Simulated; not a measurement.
Pt on monolayer 1H WS2, one in a 3x3 cell, energies for each (79.2 Å²). Energies are against an atom of fcc Pt, without zero-point or thermal terms; each row is named by its start.

Host crystal: monolayer 1H WS2, with a band gap (PBE, scalar-relativistic without spin-orbit coupling).

All values below come from PBE (plane waves to 420 eV, PAW).

Set-up: 28 atoms; mesh 2x2x1; 0.01 eV smearing; dipole correction on; 1 atoms held, the rest relaxed; each run with such symmetry as its start has; spin-polarised, no spin-orbit, no U, no dispersion correction.

A negative adsorption energy means that the adsorbate is more stable on the surface than in its reference. Starts that drift may end in the same place. Heights count from the host atoms within 0.3 Å of the top one.

```tsv
starting site	E_ads (eV)	height (Å)	nearest host atom (Å)	bonded to	change of the vacuum step (eV)	lateral drift (Å)	moment (μB)
top S	3.24	2.05	S 2.08	S	-0.31	0.0	0.0
over W at depth 1.6 Å	2.99	1.22	S 2.30	3 S + W	-0.29	0.0	0.0
hollow S-S-S	3.54	1.53	S 2.38	3 S	-0.20	0.0	0.0
bridge S-S (span 3.2 Å)	2.99	1.22	S 2.30	3 S + W	-0.29	0.9	0.0
```
